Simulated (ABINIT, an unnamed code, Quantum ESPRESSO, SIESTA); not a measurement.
# Code comparison for NaBeO3 (Pm-3m, 5 atoms in the cell)

Self-consistent single point, without spin polarisation in any program. The cell has an odd number of electrons and holes in the O 2p bands, so a magnetic state may lie lower; none was tried.

```
CELL_PARAMETERS angstrom
      3.50610     0.00000     0.00000
      0.00000     3.50610     0.00000
      0.00000     0.00000     3.50610
ATOMIC_POSITIONS crystal
  Na 0.00000 0.00000 0.00000
  Be 0.50000 0.50000 0.50000
  O  0.50000 0.50000 0.00000
  O  0.00000 0.50000 0.50000
  O  0.50000 0.00000 0.50000
```

Shared settings, as the unnamed code writes them: kpoints.mp_grid.grid = 3 3 3; scf.occupations.method = fermi_dirac; scf.occupations.width = 0.05 eV. Potentials and cutoffs stand in the table.

```json
[
 {"code": "Quantum ESPRESSO", "model": "LDA (PZ), GBRV 1.5 ultrasoft (LDA) pseudopotentials", "pressure (GPa)": "-7.47", "cutoff": "40 Ry"},
 {"code": "SIESTA", "model": "LDA PW92, numerical atomic orbitals DZP, PseudoDojo LDA standard norm-conserving potentials (rewritten from UPF to PSML)", "pressure (GPa)": "-7.86", "cutoff": "grid 400 Ry"},
 {"code": "unnamed code", "model": "LDA (PW92), PAW files made with PBE", "pressure (GPa)": "-8.81", "cutoff": "default"},
 {"code": "ABINIT", "model": "LDA (PW92), PAW (JTH v2.0 LDA PAW)", "pressure (GPa)": "-8.75", "cutoff": "30 Ha"}
]
```

The spread over the programs that give each value: pressure within 1.34 GPa.

SIESTA uses small atom-centred bases, whose incompleteness enters pressures, forces and empty levels differently from a plane-wave cutoff. The unnamed code's pressure is given at a fixed set of plane waves, as the other plane-wave codes print theirs; with its correction for the finite basis it is -8.10 GPa (the shift of 0.70 GPa shows how far the cutoff is from converged). The same LDA comes in different parametrisations, which differ slightly. In the pressure, Quantum ESPRESSO (by 1.28) lies more than 1 GPa from the median of the plane-wave programs.

On the base mesh (6 6 6) the same programs gave: the unnamed code pressure -6.94 GPa; Quantum ESPRESSO pressure -5.60 GPa; ABINIT pressure -6.88 GPa; SIESTA pressure -5.75 GPa.

The values differ from the base mesh's, so the mesh still matters here: the table compares the programs at equal settings.

The starting cell comes from a database of computed structures (which also holds hypothetical and non-ambient phases and stackings), without a prior relaxation at this level. Its lattice was rescaled by a random factor within 2.5 % of one.

Left out of this page: GPAW, Elk and FLEUR (not drawn, or without a comparable value); CP2K (on another mesh).

Keys are those of the unnamed code.
